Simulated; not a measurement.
What biaxial strain +2.50 %, plane normal [111], relaxed out of plane does to Li2Se

Base system: Li₂Se in the anti-fluorite structure (space group Fm-3m, No. 225; a = 6.006 Å). Axes: x, y, z lie along the cube axes.

The change: tensile biaxial strain of 2.50 % in the plane normal to [111], as in epitaxy on a mismatched substrate; the out-of-plane cell vector and the atoms relax.

Method: PBE (plane waves to 420 eV, PAW, scalar-relativistic without spin-orbit coupling). k-mesh 10×10×10 (Γ-centred); smearing 0.05 eV (Fermi–Dirac).

```json
[
 {"quantity": "volume per atom", "base": "18.06 Å³", "changed": "18.77 Å³", "shift": "+0.71 Å³"},
 {"quantity": "space group", "base": "Fm-3m (No. 225)", "changed": "R-3m (No. 166)", "shift": "–"},
 {"quantity": "energy relative to the base (free energy F)", "base": "0 meV/atom", "changed": "+5.2 meV/atom", "shift": "+5.2 meV/atom"},
 {"quantity": "pressure (mean of the normal stresses, compression positive)", "base": "0.00 GPa", "changed": "-1.18 GPa", "shift": "-1.18 GPa"},
 {"quantity": "band gap", "base": "2.98 eV", "changed": "2.93 eV", "shift": "-0.05 eV"},
 {"quantity": "gap character", "base": "–", "changed": "indirect, Γ → F", "shift": "–"},
 {"quantity": "electron mass", "base": "0.63 mₑ along k, 0.32 mₑ across (at X)", "changed": "0.64 mₑ along k, 0.32 mₑ across (at X)", "shift": "–"},
 {"quantity": "hole mass", "base": "–", "changed": "0.26 mₑ out of plane, 1.7 mₑ in plane (at Γ)", "shift": "–"},
 {"quantity": "valence-band top at Γ (three highest levels, from the VBM)", "base": "0.00, 0.00, 0.00 eV", "changed": "0.00, -0.11, -0.11 eV", "shift": "–"},
 {"quantity": "out-of-plane strain", "base": "–", "changed": "-1.05 %", "shift": "–"},
 {"quantity": "ratio −ε⊥/ε∥", "base": "–", "changed": "0.42", "shift": "–"},
 {"quantity": "mean in-plane stress (compression positive)", "base": "–", "changed": "-1.8 GPa", "shift": "–"}
]
```

Final structure (turned so that z lies along the plane normal):

```
Li2Se
1.0
    4.35327     0.00000     0.00000
    2.17664     3.77004     0.00000
    2.17664    -1.25668     3.43132
Li Se
2 1
Direct
  0.49720   0.25140   0.75420
  0.50280   0.74860   0.24580
  0.00000   0.00000   0.00000
```

Cost of the whole job for the changed cell (relaxation, final SCF and bands): roughly 60 core-seconds.

Masses are band curvatures over ±0.01 Å⁻¹ around the edge. Along k means along the line from Γ to the band edge. Stability against distortions was not tested. k-point labels follow each cell's own Brillouin zone.

The program is a quantum-chemistry and plane-wave code.
